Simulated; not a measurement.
# Thickness series in Rh

Base system: Rh in the fcc (Cu type) structure (space group Fm-3m, No. 225; a = 3.830 Å). Axes: x, y, z lie along the cube axes.

Free-standing slabs (1 atom(s) a layer) normal to [111] with 15 Å of vacuum; in-plane cell held at bulk.

Computed with Kohn–Sham DFT with the PBE functional, run with PAW and 420 eV plane waves, spin-orbit coupling left out.

Notes on the quantities. excess energy per area of both faces: slab less bulk energy over the cell's area: twice a surface energy; uncertain by up to 0.2 J/m²; layer's space group: with vacuum.

```json
[
 {"change": "base", "excess energy per area of both faces": "–", "thickness between the outermost nuclei": "–", "layer's space group": "–", "shortest interatomic distance": "2.708 Å"},
 {"change": "1 layer", "excess energy per area of both faces": "–", "thickness between the outermost nuclei": "–", "layer's space group": "P6/mmm (No. 191)", "shortest interatomic distance": "2.708 Å"},
 {"change": "2 layers", "excess energy per area of both faces": "4.07 J/m²", "thickness between the outermost nuclei": "2.13 Å", "layer's space group": "P-3m1 (No. 164)", "shortest interatomic distance": "2.646 Å"},
 {"change": "3 layers", "excess energy per area of both faces": "4.1 J/m²", "thickness between the outermost nuclei": "4.30 Å", "layer's space group": "P-3m1 (No. 164)", "shortest interatomic distance": "2.660 Å"},
 {"change": "4 layers", "excess energy per area of both faces": "4.1 J/m²", "thickness between the outermost nuclei": "6.53 Å", "layer's space group": "P-3m1 (No. 164)", "shortest interatomic distance": "?"},
 {"change": "5 layers", "excess energy per area of both faces": "4.1 J/m²", "thickness between the outermost nuclei": "8.75 Å", "layer's space group": "P-3m1 (No. 164)", "shortest interatomic distance": "2.675 Å"},
 {"change": "6 layers", "excess energy per area of both faces": "4.1 J/m²", "thickness between the outermost nuclei": "10.96 Å", "layer's space group": "P-3m1 (No. 164)", "shortest interatomic distance": "2.675 Å"},
 {"change": "7 layers", "excess energy per area of both faces": "4.1 J/m²", "thickness between the outermost nuclei": "13.16 Å", "layer's space group": "P-3m1 (No. 164)", "shortest interatomic distance": "?"}
]
```

Question: Fill in the withheld entries from the trend.

Answer: 
- 4 layers, shortest interatomic distance: 2.678 Å
- 7 layers, shortest interatomic distance: 2.673 Å

Slab and bulk use different k-meshes, which limits the precision of the excess energy. Whether these cells are dynamically stable was not tested. The final runs are not spin-polarised.
